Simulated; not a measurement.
Subject: the energy of the reaction as written. Reaction: 2 cell B + 1/2 H2 (gas) → cell A. Negative: the products are lower in energy.

Cell A: a slab of Mo (bcc, Im-3m) cut along (110), 15 atoms, oblique cell of 6.32 × 2.74 Å (14.1 Å²), symmetry P1 within 0.02 Å, 14.3 Å thick under 16 Å of vacuum, in-plane vectors held at the crystal's; planes from bottom to top: Mo2 × 7 | H; added, foreign or displaced atoms, above the top plane: H bound to 3 Mo at 1.93–2.05 Å; spin state with PBE: run without spin, k-point mesh 9×21×1.
```xyz
15
Lattice="6.3222 0.0000 0.0000 1.5805 2.2352 0.0000 0.0000 0.0000 30.4054" Properties=species:S:1:pos:R:3 pbc="T T T"
Mo     0.0005    -0.0027     8.0869
Mo     3.1615    -0.0031     8.0871
Mo     4.7418    -0.0032    10.2169
Mo     1.5811    -0.0029    10.2174
Mo     0.0004    -0.0028    12.4653
Mo     3.1617    -0.0034    12.4649
Mo     4.7428    -0.0023    14.7017
Mo     1.5810    -0.0034    14.6998
Mo     0.0007    -0.0035    16.9352
Mo     3.1647    -0.0005    16.9383
Mo     4.7444    -0.0126    19.1729
Mo     1.5792    -0.0006    19.1862
Mo    -0.0112    -0.0047    21.3649
Mo     3.1722    -0.0481    21.3273
H      1.5707     0.6153    22.4201
```

Cell B: a slab of Mo (bcc, Im-3m) cut along (110), 7 atoms, oblique cell of 3.16 × 2.74 Å (7.1 Å²), symmetry Cmmm within 0.02 Å, 13.2 Å thick under 16 Å of vacuum, in-plane vectors held at the crystal's; planes from bottom to top: Mo × 7; all atoms within 0.5 Å of the crystal's sites, in a cell too small to show a reconstruction; spin state with PBE: run without spin, k-point mesh 18×21×1.
```yaml
crystal:
  lattice:
    - [3.16109, 0.00000, 0.00000]
    - [1.58054, 2.23523, 0.00000]
    - [0.00000, 0.00000, 29.41135]
  atoms:
    - { symbol: Mo, position: [0.00000, 0.00000, 0.27513] }
    - { symbol: Mo, position: [0.50000, 0.00000, 0.34756] }
    - { symbol: Mo, position: [0.00000, 0.00000, 0.42396] }
    - { symbol: Mo, position: [0.50000, 0.00000, 0.50000] }
    - { symbol: Mo, position: [0.00000, 0.00000, 0.57604] }
    - { symbol: Mo, position: [0.50000, 0.00000, 0.65244] }
    - { symbol: Mo, position: [0.00000, 0.00000, 0.72487] }
```

Reference: an isolated H2 molecule (singlet) in a box of 11 × 11 × 13 Å.

All numbers come from an electronic-structure code, plane waves with PAW, the program's default PAW set, cutoff 420 eV, 500 eV for r2SCAN. The structures are at rest with PBE, within the held lattices; other levels are single points on them. Neutral cells; Fermi-Dirac smearing of at most 0.10 eV in the solids, energies taken to zero width. The lattices are those relaxed with PBE, so at other levels the solids can be strained, which adds to the spread. A dispersion term (D3(BJ), or D4 for r2SCAN) was computed beside these levels and is taken off wherever the name lacks it. The PAW files were made for PBE and serve at the other functionals too. Space groups of crystals are read within 0.01 Å. No zero-point or thermal terms. The structures are the rest points that the relaxations reached, not proven lowest. Values are for these cell sizes.

Q: Estimate the value that r2SCAN returns for this input.

A: -0.79 eV, for 2 cell B + 1/2 H2 (gas) → cell A.

Q: What do the other levels give, and how wide is the spread?

A: 
```
Method  value (eV)  less r2SCAN
------  ----------  -----------
PBE          -0.72         0.07
```

The levels shown span 0.07 eV, from r2SCAN (-0.79) to PBE (-0.72).
